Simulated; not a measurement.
Start of a relaxation of TiS2 (1T monolayer start, 27-atom cell) (held in this type by symmetry, stable or not):

```xyz
27
Lattice="10.2300 0.0000 0.0000 -5.1150 8.8594 0.0000 0.0000 0.0000 20.0000" Properties=species:S:1:pos:R:3 pbc="T T T"
Ti     0.0000     0.0000    10.0000
Ti    -1.7050     2.9531    10.0000
Ti    -3.4100     5.9063    10.0000
Ti     3.4100     0.0000    10.0000
Ti     1.7050     2.9531    10.0000
Ti     0.0000     5.9063    10.0000
Ti     6.8200     0.0000    10.0000
Ti     5.1150     2.9531    10.0000
Ti     3.4100     5.9063    10.0000
S      0.0000     1.9688    11.4500
S     -1.7050     4.9219    11.4500
S     -3.4100     7.8751    11.4500
S      3.4100     1.9688    11.4500
S      1.7050     4.9219    11.4500
S      0.0000     7.8751    11.4500
S      6.8200     1.9688    11.4500
S      5.1150     4.9219    11.4500
S      3.4100     7.8751    11.4500
S      1.7050     0.9844     8.5500
S      0.0000     3.9375     8.5500
S     -1.7050     6.8907     8.5500
S      5.1150     0.9844     8.5500
S      3.4100     3.9375     8.5500
S      1.7050     6.8907     8.5500
S      8.5250     0.9844     8.5500
S      6.8200     3.9375     8.5500
S      5.1150     6.8907     8.5500
```

Level of theory: PBE (plane waves to 420 eV, PAW). Scalar-relativistic, without spin–orbit coupling; the runs are not spin-polarised. Its k-point mesh 3×3×1, Fermi–Dirac width 0.01 eV.

Held fixed: cell quantities c, alpha, beta; free forces relaxed under 0.03 eV/Å.

Task: What does it relax into, and how much energy is released?

Result: The energy falls by 0.093 eV, and the end has space group P-3m1, which the start had and the run cannot lower.

```xyz
27
Lattice="10.2521 0.0000 0.0000 -5.1260 8.8786 0.0000 0.0000 0.0000 20.0000" Properties=species:S:1:pos:R:3 pbc="T T T"
Ti     0.0000     0.0000    10.0000
Ti    -1.7087     2.9595    10.0000
Ti    -3.4174     5.9190    10.0000
Ti     3.4174     0.0000    10.0000
Ti     1.7087     2.9595    10.0000
Ti     0.0000     5.9190    10.0000
Ti     6.8347     0.0000    10.0000
Ti     5.1260     2.9595    10.0000
Ti     3.4174     5.9190    10.0000
S      0.0000     1.9730    11.4183
S     -1.7087     4.9325    11.4183
S     -3.4174     7.8921    11.4183
S      3.4174     1.9730    11.4183
S      1.7087     4.9325    11.4183
S      0.0000     7.8921    11.4183
S      6.8347     1.9730    11.4183
S      5.1260     4.9325    11.4183
S      3.4174     7.8921    11.4183
S      1.7087     0.9865     8.5817
S      0.0000     3.9460     8.5817
S     -1.7087     6.9056     8.5817
S      5.1260     0.9865     8.5817
S      3.4174     3.9460     8.5817
S      1.7087     6.9056     8.5817
S      8.5434     0.9865     8.5817
S      6.8347     3.9460     8.5817
S      5.1260     6.9056     8.5817
```
